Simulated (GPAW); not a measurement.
## Sensitivity of a calculation on Ca3Mg (P1, 4 atoms in the cell) to its settings

```
Ca3Mg
1.0
    5.08420     0.00000     0.00000
    0.00000     5.08420     0.00000
    0.00000     0.00000     5.08420
Ca Mg
3 1
Direct
  0.00995   0.50979   0.50349
  0.50688   0.49978   0.99470
  0.49516   0.98303   0.50672
  0.98800   0.00739   0.99509
```

Base run A: GPAW with LDA (Perdew-Wang 92), GPAW PAW datasets LDA (gpaw-data 1.0.1), self-consistent single point.

Its settings: mode = pw; ecut = 450 eV; xc = LDA; kpts = 3 3 3; mesh shift (steps) = 0 0 0; occupations.name = methfessel-paxton; occupations.width = 0.136 eV; occupations.order = 1; nbands = -12; convergence.density = 1e-05 e/electron; symmetry.symmorphic = false; symmetry.tolerance = 0.0005; maxiter = 120.

The starting cell was generated: these elements placed on a structure prototype, without a prior relaxation; it need not be a known phase or ordering of this composition. Its atoms were displaced at random from the sites of space group no. 221. Without a gap this mesh is coarse (it stands for a supercell whose shortest vector is 15 Å).

ΔF is the free energy per atom less that of run A. A dash stands where there is no value to compare (another energy zero or no entropy term, no result, no spin, no clean gap, or a mesh too coarse for one). Absolute energies have different zeros for different potentials, functionals, Hubbard and dispersion terms and are not compared across them.

```csv
run,change,ΔF (meV/atom),largest force (eV/Å),valence electrons
A,base,0.00,0.491,40
B,lattice scaled by 1.015,2.3,0.454,40
C,occupations.name: methfessel-paxton → fermi-dirac; occupations.width: 0.136 eV → 0.3 eV; occupations.order: 1 → default,-146.6,0.457,40
D,occupations.width: 0.136 eV → 0.03 eV,0.90,0.489,40
E,occupations.width: 0.136 eV → 0.025 eV,0.97,0.488,40
F,ecut: 450 eV → 790 eV,-15.4,0.491,40
G,xc: LDA → revPBE; dispersion: default → d3bj_atm; potentials: GPAW PAW datasets revPBE (gpaw-data 1.0.1) [revPBE-D3(BJ)+ATM],–,0.547,40
H,eigensolver: default → cg,0.00,0.491,40
I,convergence.density: 1e-05 e/electron → 0.0001 e/electron; convergence.energy: default → 0.0005 eV/electron; convergence.eigenstates: default → 4e-08,0.00,0.496,40
J,xc: LDA → TPSS; potentials: GPAW PAW datasets PBE (gpaw-data 1.0.1) [TPSS],–,0.551,40
K,setups: default → {Mg: 2},–,0.492,32
```

Run F against A: The free energy falls by 15.4 meV/atom and the largest force stays at 0.491 eV/Å.

Run G against A: The largest force goes from 0.491 to 0.547 eV/Å.

Run C against A: The free energy drops by 147 meV/atom and the largest force goes from 0.491 to 0.457 eV/Å.
